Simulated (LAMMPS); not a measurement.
Melts of Al (fcc) with 25 % of Al sites Cu cooled to 300 K at several rates.

Computed with classical MD, pair style eam/alloy, file AlCu.eam.alloy, run in LAMMPS.

```csv
cooling rate (K/s),state,density,coordination number of Al by Cu,rough cost
1e+12,partly crystallised,3.82 g/cm³ (one sample),3.37 (counted to 3.50 Å),29 core-minutes
1e+13,glass,3.79 g/cm³ (one sample),3.42 (counted to 3.58 Å),11 core-minutes
1e+14,glass,3.79 g/cm³ (one sample),3.40 (counted to 3.62 Å),2.8 core-minutes
```

Costs are rough and include melting and analysis.

Caution (row 1e+12): the cell keeps the atom count and shape of the starting crystal, which eases freezing. At 300 K its mean potential energy is -3.436 eV/atom, against -3.423 eV/atom for the glass cooled at 1e+13 K/s.
